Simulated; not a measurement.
**AlN, point defects**

Start from a 24-atom supercell of AlN in the wurtzite structure (space group P6_3mc, No. 186; a = 3.114 Å, c = 4.984 Å) at its relaxed geometry.

One neutral defect a cell, atoms relaxed at fixed cell.

Calculations: plane-wave PAW DFT at the PBEsol level (unnamed code 420 eV), no spin-orbit coupling.

```tsv
change	pressure	gap of the supercell	largest displacement of a host atom from its site in the perfect cell
perfect supercell	0.0 GPa	4.09 eV	–
Sb on a N site	?	1.29 eV	?
N interstitial (started 1.83 Å from the nearest host atom)	6.6 GPa	0.21 eV	0.11 Å
Ga on a Al site, symmetric start	1.5 GPa	3.91 eV	0.05 Å
Al vacancy	2.8 GPa	0.07 eV	0.21 Å
H interstitial (started 1.83 Å from the nearest host atom)	?	0.10 eV	0.04 Å
```

### Question
Complete the table.

### Answer

- Sb on a N site, pressure: 19.2 GPa
- Sb on a N site, largest displacement of a host atom from its site in the perfect cell: 0.76 Å
- H interstitial (started 1.83 Å from the nearest host atom), pressure: 1.8 GPa

Perfect AlN is non-magnetic; the defect cells were run spin-polarised. The cell is small, so the values are those of an ordered compound at a high defect concentration; dilute-limit values will differ. Ga started exactly on the Al site with the host atoms unshaken, though the supercell with the defect has no symmetry left to hold it there; the other defects started slightly shaken. Each interstitial was relaxed from one starting site only, so it may sit in a local minimum: N interstitials in AlN favour a split pair with a host N atom, which the small host displacement here shows was not reached. Spin-orbit coupling, missing from the scalar runs, can matter with Sb. Starting moments died away for Sb on a N site and Ga on a Al site, as expected where an atom is replaced by one of the same group. In cells that keep a moment, the gap can join edges of opposite spin (a spin-flip gap).
